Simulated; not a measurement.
Starting structure for a constructed model of the (111) surface of fcc Pt, a pseudomorphic layer of Ni in the host's stacking (bottom of the slab: a bare face, its two planes held).

```
CELL_PARAMETERS angstrom
      2.80721     0.00000     0.00000
     -1.40361     2.43112     0.00000
      0.00000     0.00000    30.00000
ATOMIC_POSITIONS crystal
  Pt 0.33333 0.66667 0.27259
  Pt 0.66667 0.33333 0.34899
  Pt 0.00000 0.00000 0.42539
  Pt 0.33333 0.66667 0.50179
  Pt 0.66667 0.33333 0.57820
  Pt 0.00000 0.00000 0.65460
  Ni 0.33333 0.66667 0.72741
```

The numbers are results of PBE (plane waves to 420 eV, PAW), not measurements.

Slab: 7 atoms, 13.6 Å thick at the start; k 15x15x1, smearing 0.1 eV, dipole-corrected; 2 atoms held, the rest relaxed; held to the start's symmetry, so lower structures may exist; spin-polarised, no spin-orbit, no U. Held atoms (counted from 1): 1, 2.

Q: Which atoms move most when this structure relaxes, how far, and what energy is gained?

A: the energy falls by 0.092 eV. The run ends with a moment of 1.2 μB a cell. It is one candidate, not shown to be the stable structure of the face. Moves over a fifth of the largest (Å, atoms counted from 1):

| atom | Δx | Δy | Δz |
|---|---|---|---|
| Ni7 | 0.00 | 0.00 | -0.15 |
| Pt6 | 0.00 | 0.00 | 0.03 |

Path of the relaxation:

```csv
step,E − E_final (eV),largest force component (eV/Å)
1,0.092,0.996
2,0.003,0.259
3,0.001,0.057
4,0.000,0.002
```
